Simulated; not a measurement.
Starting geometry of a relaxation of a model of amorphous In6Ga12Zn9O35, as a machine-learned potential (CHGNet) left it. It is a model cell: composition and starting density were chosen by hand, and all elements were melted together. Formal charges leave 2 electrons over.

```xyz
62
Lattice="9.1596 0.0000 0.0000 0.0000 9.1596 0.0000 0.0000 0.0000 9.1596" Properties=species:S:1:pos:R:3 pbc="T T T"
In     3.8483     4.4509     1.7319
In     5.5158     6.3148     7.5998
In     8.4366     0.4459     2.2539
In     8.6364     2.6548     8.4255
In     5.7056     0.4649     8.7552
In     6.7619     6.8810     1.3835
Ga     0.1708     6.1411     0.1013
Ga     1.9541     4.3407     5.0314
Ga     8.4041     7.8628     4.6841
Ga     5.9083     0.1215     5.4156
Ga     8.4551     2.6222     4.8018
Ga     2.1192     7.4929     6.5164
Ga     6.6166     3.1515     1.7377
Ga     3.9709     6.7667     4.3614
Ga     4.6985     0.4762     2.5165
Ga     3.1933     1.4878     6.5494
Ga     6.6367     5.0919     4.3232
Ga     2.3312     1.2372     0.4043
Zn     8.5566     5.4098     6.6748
Zn     8.6957     8.6212     7.9321
Zn     4.5351     3.0807     4.2009
Zn     0.9146     3.4227     2.2163
Zn     3.2626     7.0316     0.4411
Zn     1.9094     0.5002     3.8296
Zn     6.1390     3.0938     6.9049
Zn     2.4318     4.1920     8.1711
Zn     1.3816     6.5393     2.9229
O      0.5668     8.2357     3.4042
O      4.9531     1.7962     5.7452
O      7.5019     6.0254     8.6176
O      0.4832     5.3317     1.7397
O      5.9778     4.8926     1.7432
O      0.0128     7.4290     6.3341
O      2.1405     6.2494     4.9186
O      7.8912     2.2062     6.5057
O      8.3465     2.5089     1.3996
O      3.3155     6.4991     2.4104
O      6.3771     2.5347     8.8315
O      4.9569     2.3550     2.3480
O      4.7402     8.5623     4.0704
O      4.7859     5.0892     4.3375
O      3.9557     5.1962     8.7908
O      3.6799     0.9851     8.2729
O      0.7447     0.9737     8.5755
O      6.6320     4.9467     6.2711
O      7.3554     6.6547     3.6600
O      2.6680     3.6414     3.4687
O      7.4769     0.3089     4.4030
O      8.5643     7.9881     0.7365
O      1.7074     7.1036     8.3658
O      2.3289     3.0775     0.7502
O      4.0588     7.2115     6.3046
O      5.1063     7.6136     0.1081
O      2.2205     0.1399     5.7548
O      0.4824     4.5326     8.1075
O      7.0172     3.3392     3.7738
O      6.5933     8.6799     7.0628
O      2.8965     0.3783     1.9969
O      0.4850     1.8599     3.5656
O      6.3415     0.0697     1.6891
O      2.6424     3.2708     6.4230
O      0.1156     4.3238     5.1029
```

The numbers are results of PBE, scalar-relativistic without spin-orbit coupling (plane waves to 420 eV, PAW), not measurements. Sampling: the zone centre alone; Fermi-Dirac width 0.02 eV; no spin polarisation. The cell is held.

Cut-offs for bonds: In-In 3.12 Å, In-Ga 2.90 Å, In-Zn 2.90 Å, In-O 2.86 Å, Ga-Ga 2.68 Å, Ga-Zn 2.68 Å, Ga-O 2.42 Å, Zn-Zn 2.68 Å, Zn-O 2.60 Å, O-O 1.58 Å. Two cations that share two anions don't count as bonded, nor two that share one unless they lie closer than In-In 3.04 Å, In-Ga 2.82 Å, In-Zn 2.82 Å, Ga-Ga 2.61 Å, Ga-Zn 2.61 Å, Zn-Zn 2.61 Å.

Problem. What does the relaxation do?

Solution. The energy falls by 3 meV/atom in 15 steps, and the largest force component goes from 0.33 to 0.019 eV/Å. Self-consistency was reached. Stress components of up to 2.9 GPa stay. Mean coordination at one set of cut-offs (metal atoms count anions alone where O, N, F or Cl are present): In 5.83 to 5.83, Ga 4.33 to 4.42, Zn 4.33 to 4.33, O 3.60 to 3.63.

Problem. Which 12 atoms move most, and how (Å, apart from the cell's own change and a common shift)?

Solution. 
```json
[
 {"atom": "Zn20", "dx": "0.44", "dy": "-0.10", "dz": "0.17"},
 {"atom": "O57", "dx": "-0.21", "dy": "-0.17", "dz": "-0.11"},
 {"atom": "O52", "dx": "-0.08", "dy": "-0.11", "dz": "-0.03"},
 {"atom": "Ga18", "dx": "0.10", "dy": "0.08", "dz": "0.04"},
 {"atom": "O44", "dx": "0.08", "dy": "0.06", "dz": "0.07"},
 {"atom": "Ga11", "dx": "-0.05", "dy": "-0.11", "dz": "0.00"},
 {"atom": "In5", "dx": "0.07", "dy": "-0.02", "dz": "-0.08"},
 {"atom": "Ga7", "dx": "-0.02", "dy": "-0.10", "dz": "0.01"},
 {"atom": "O34", "dx": "-0.07", "dy": "-0.04", "dz": "-0.06"},
 {"atom": "O62", "dx": "-0.08", "dy": "-0.06", "dz": "0.00"},
 {"atom": "O49", "dx": "0.04", "dy": "-0.01", "dz": "0.08"},
 {"atom": "O46", "dx": "-0.05", "dy": "0.06", "dz": "0.05"}
]
```
